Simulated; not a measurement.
The parent structure is MgB2 (space group P6/mmm, No. 191; a = 3.0753 Å, c = 3.5248 Å; relaxed with 0.1 eV smearing). Axes: x lies along a and z along c of the hexagonal cell.

Computed with PBE (plane waves to 420 eV, PAW, without spin-orbit coupling).

Perturbation: a pure shear with ε_xz = ε_zx = 0.0200, atoms relaxed at fixed cell.

Problem. Estimate the effect on the stress.

Solution. The stress (xx, yy, zz, yz, xz, xy; compression positive) comes out as (0.2, 0.0, 0.4, 0.0, -2.9, 0.0) GPa.

Problem. What happens to the energy relative to the base?

Solution. The energy grows by 3.5 meV/atom.

The cells carry an imposed strain or load. Stability against distortions was not tested. The final runs are not spin-polarised.

The program is a code for electronic structure.
